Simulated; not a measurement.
Given:

End structure of a constructed model of the (111) surface of silicon, (√3x√3)R30° Pb adatom at T4 (bottom of the slab: 3 H on 3 bottom sites):

```
CELL_PARAMETERS angstrom
      5.80181     3.34968     0.00000
     -5.80181     3.34968     0.00000
      0.00000     0.00000    30.00000
ATOMIC_POSITIONS crystal
  Si 0.00000 0.00000 0.32226
  Si 0.33333 0.66667 0.32226
  Si 0.66667 0.33333 0.32226
  Si 0.00000 0.66667 0.34858
  Si 0.33333 0.33333 0.34858
  Si 0.66667 0.00000 0.34858
  Si 0.00000 0.66844 0.42733
  Si 0.33156 0.33156 0.42733
  Si 0.66844 0.00000 0.42733
  Si 0.00000 0.33640 0.45357
  Si 0.33640 0.00000 0.45357
  Si 0.66360 0.66360 0.45357
  Si 0.00000 0.34077 0.53263
  Si 0.34077 0.00000 0.53263
  Si 0.65923 0.65923 0.53263
  Si 0.00000 0.00000 0.55077
  Si 0.33333 0.66667 0.56172
  Si 0.66667 0.33333 0.56172
  Si 0.00000 0.00000 0.62822
  Si 0.33333 0.66667 0.64235
  Si 0.66667 0.33333 0.64235
  Si 0.00000 0.68442 0.66356
  Si 0.31558 0.31558 0.66356
  Si 0.68442 0.00000 0.66356
  H  0.00000 0.00000 0.27212
  H  0.33333 0.66667 0.27214
  H  0.66667 0.33333 0.27214
  Pb 0.00000 0.00000 0.72892
```

Model: 28-atom slab, 13.6 Å thick at the start with caps and adatoms (thin: gaps and levels are the slab's own), 5x5x1 mesh, Fermi-Dirac 0.025 eV, dipole correction, single point; on the structure that PBE left under its start's symmetry; spin-polarised, ending with about 0.4 μB a cell, a value that depends on the mesh; orders that need a larger cell were not tried, no spin-orbit, no U. The slab shows no gap on its mesh. The program's check for a lower electronic state was not made. In PBE it is, or lies within 0.01 eV a 1x1 cell of, the lowest of the 2 structures of its composition computed so far; subsurface sites and larger cells were not tried.

Problem. Estimate the work function of the top face that r2SCAN, at the PBE geometry and the start's symmetry returns for this input.

Solution. 3.97 eV
